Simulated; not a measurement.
# Mg2Ge: response to strain

The parent structure is Mg$_{2}$Ge in the anti-fluorite structure (space group Fm-3m, No. 225).

```yaml
crystal:
  lattice:
    - [0.00000, 3.18222, 3.18222]
    - [3.18222, 0.00000, 3.18222]
    - [3.18222, 3.18222, 0.00000]
  atoms:
    - { symbol: Mg, position: [0.25000, 0.25000, 0.25000] }
    - { symbol: Mg, position: [0.75000, 0.75000, 0.75000] }
    - { symbol: Ge, position: [0.00000, 0.00000, 0.00000] }
```

Cartesian axes are those of the cell as printed.

Strains are applied to the cell and any free atomic positions relax.

Calculations: PBEsol, no SOC.

Notes on the quantities. energy relative to the base: free energy F; pressure: mean of the normal stresses, compression positive.

```json
[
 {"case": "base", "energy relative to the base": "0 meV/atom", "volume per atom": "21.48 Å³", "pressure": "0.0 GPa"},
 {"case": "tensor shear ε_xy = +2.00 %", "energy relative to the base": "[?]", "volume per atom": "21.47 Å³", "pressure": "0.1 GPa"},
 {"case": "tensor shear ε_xy = +0.57 %", "energy relative to the base": "+0.4 meV/atom", "volume per atom": "21.48 Å³", "pressure": "0.0 GPa"},
 {"case": "tensor shear ε_xy = +1.43 %", "energy relative to the base": "[?]", "volume per atom": "21.48 Å³", "pressure": "0.0 GPa"},
 {"case": "tensor shear ε_xy = +0.86 %", "energy relative to the base": "+0.9 meV/atom", "volume per atom": "21.48 Å³", "pressure": "0.0 GPa"},
 {"case": "tensor shear ε_xy = +1.71 %", "energy relative to the base": "+3.4 meV/atom", "volume per atom": "21.48 Å³", "pressure": "0.1 GPa"},
 {"case": "tensor shear ε_xy = +1.14 %", "energy relative to the base": "[?]", "volume per atom": "21.48 Å³", "pressure": "0.0 GPa"}
]
```

Complete the table.


- tensor shear ε_xy = +2.00 %, energy relative to the base: +4.6 meV/atom
- tensor shear ε_xy = +1.43 %, energy relative to the base: +2.4 meV/atom
- tensor shear ε_xy = +1.14 %, energy relative to the base: +1.5 meV/atom

Whether these cells are dynamically stable was not tested. All final runs are without spin polarisation.
